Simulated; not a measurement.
A 63-atom cell of Zn vacancy in zinc-blende ZnS, charge −2, off equilibrium (a step of a relaxation). The numbers are results of PBE, PAW (plane waves to 420 eV), not measurements. 2×2×2 shifted k-points, no spin polarisation. The relaxation began from host sites, with small random moves.

```
63
Lattice="10.887 0.000 0.000 0.000 0.000 -10.887 0.000 10.887 0.000" Properties=species:S:1:pos:R:3 pbc="T T T"
Zn     0.045     2.760    -2.734
Zn     2.671     2.747    -0.019
Zn     2.766    -0.022    -2.756
S      1.366     4.077    -1.365
S      1.365     1.359    -4.075
S      4.080     1.354    -1.356
S      4.090     4.086    -4.079
Zn     0.009     5.442     0.002
Zn    -0.021     8.112    -2.739
Zn     2.671     8.139    -0.019
Zn     2.717     5.449    -2.717
S      1.388     9.577    -1.379
S      1.355     6.800    -4.078
S      4.081     6.802    -1.369
S      4.089     9.521    -4.085
Zn    -0.006     0.001    -5.450
Zn    -0.022     2.709    -8.111
Zn     2.715     2.727    -5.441
Zn     2.701    -0.012    -8.111
S      1.358     4.078    -6.811
S      1.321     1.405    -9.521
S      4.086     1.357    -6.812
S      4.088     4.081    -9.533
Zn    -0.007     5.449    -5.446
Zn     0.016     8.189    -8.113
Zn     2.713     8.167    -5.443
Zn     2.714     5.448    -8.165
S      1.359     9.528    -6.813
S      1.353     6.800    -9.528
S      4.083     6.804    -6.795
S      4.090     9.529    -9.531
Zn     5.449     0.005    -0.006
Zn     5.444     2.726    -2.730
Zn     8.176     2.760    -0.045
Zn     8.139    -0.027    -2.768
S      6.797     4.079    -1.364
S      6.809     1.359    -4.075
S      9.567     1.393    -1.331
S      9.523     4.082    -4.074
Zn     5.447     5.444    -0.008
Zn     5.450     8.170    -2.717
Zn     8.165     8.106    -0.011
Zn     8.166     5.442    -2.731
S      6.810     9.532    -1.356
S      6.803     6.812    -4.078
S      9.519     6.803    -1.365
S      9.528     9.527    -4.074
Zn     5.435    -0.002    -5.441
Zn     5.451     2.727    -8.164
Zn     8.158     2.717    -5.442
Zn     8.163     0.053    -8.193
S      6.796     4.080    -6.804
S      6.798     1.357    -9.530
S      9.526     1.360    -6.795
S      9.523     4.076    -9.522
Zn     5.452     5.445    -5.447
Zn     5.439     8.171    -8.171
Zn     8.173     8.163    -5.439
Zn     8.157     5.442    -8.168
S      6.811     9.530    -6.800
S      6.813     6.803    -9.526
S      9.534     6.804    -6.801
S      9.539     9.582    -9.546
```

Question: Which atoms (counted from 1) feel the largest forces, and how much energy is released by the end of this relaxation?

Answer: 
| atom | Fx | Fy | Fz | size (eV/Å) |
|---|---|---|---|---|
| Zn35 | 0.67 | 0.68 | 0.84 | 1.27 |
| Zn25 | -0.74 | 0.38 | -0.90 | 1.23 |
| Zn9 | 0.62 | 0.85 | 0.59 | 1.21 |
| Zn42 | 0.48 | 0.92 | 0.61 | 1.20 |
| Zn19 | -0.28 | 0.66 | -0.96 | 1.20 |
| Zn1 | -0.73 | -0.69 | 0.48 | 1.11 |
Relaxation lowers the energy by 0.90 eV.
